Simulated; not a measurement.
## Effect of pressure −2 GPa on V3Ga

Start from V3Ga in the A15 (Cr3Si type) structure (space group Pm-3n, No. 223; a = 4.723 Å; a cell from a computed database, its experimental status unchecked).

The change: hydrostatic tension (pressure −2 GPa).

All numbers come from plane-wave PAW DFT at the PBEsol level (unnamed code 420 eV), without spin-orbit coupling. Γ-centred 10×10×10 mesh, Fermi–Dirac width 0.05 eV.

| quantity | base | changed | shift |
|---|---|---|---|
| volume per atom | 13.17 Å³ | 13.31 Å³ | +0.147 Å³ |
| density | 7.02 g/cm³ | 6.94 g/cm³ | -0.08 g/cm³ |
| lattice parameter a | 4.723 Å | 4.740 Å | +0.0175 Å |
| shortest interatomic distance | 2.361 Å | 2.370 Å | +0.009 Å |
| band gap | zero | zero | – |

Final structure:

```yaml
crystal:
  lattice:
    - [4.74012, 0.00000, 0.00000]
    - [0.00000, 4.74012, 0.00000]
    - [0.00000, 0.00000, 4.74012]
  atoms:
    - { symbol: V, position: [0.50000, 0.25000, 0.00000] }
    - { symbol: V, position: [0.50000, 0.75000, 0.00000] }
    - { symbol: V, position: [0.25000, 0.00000, 0.50000] }
    - { symbol: V, position: [0.75000, 0.00000, 0.50000] }
    - { symbol: V, position: [0.00000, 0.50000, 0.25000] }
    - { symbol: V, position: [0.00000, 0.50000, 0.75000] }
    - { symbol: Ga, position: [0.50000, 0.50000, 0.50000] }
    - { symbol: Ga, position: [0.00000, 0.00000, 0.00000] }
```

Load acts through the strain it causes; cell and atoms are relaxed under it. No phonon test of stability was made. Seeded moments were not kept for the base. All final runs are without spin polarisation. V3Ga has a high density of states at the Fermi level and may be magnetic at this level.
